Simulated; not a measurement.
Take KI in the rock salt structure (space group Fm-3m, No. 225; a = 7.182 Å) as the base. Axes: x, y, z lie along the cube axes.

Calculations: unnamed code, PBE, PAW, cutoff 420 eV, no spin-orbit coupling.

Strains are applied to the cell and any free atomic positions relax.

One change was made to it. Results:

The valley order (the lowest conduction-band minima on the path, energy above the VBM, named in the base's zone) changes from Γ 3.86 eV; X along ⟨100⟩ 5.02 eV to Γ 3.91 eV; X along [001] 4.96 eV; X along [100] 4.99 eV; the energy goes up by 2.5 meV/atom; the pressure (mean of the normal stresses, compression positive) goes from zero to 0.31 GPa.

### Question
Name the change that was made.
A. uniaxial strain ε_zz = −2.50 %
B. uniaxial strain ε_zz = −1.50 %
C. uniaxial strain ε_zz = +0.50 %
D. uniaxial strain ε_zz = +1.00 %

### Answer
A, uniaxial strain ε_zz = −2.50 %. For comparison, the valley order in the other runs: uniaxial strain ε_zz = +1.00 % gives Γ 3.83 eV; X along [100] 5.03 eV; X along [001] 5.03 eV; uniaxial strain ε_zz = +0.50 % gives Γ 3.84 eV; X along [100] 5.02 eV; X along [001] 5.02 eV; uniaxial strain ε_zz = −1.50 % gives Γ 3.89 eV; X along [001] 4.98 eV; X along [100] 5.00 eV.

Spin-orbit coupling, missing from the scalar runs, can matter with I. The levels and masses belong to the bands next to the band gap. No phonon test of stability was made.
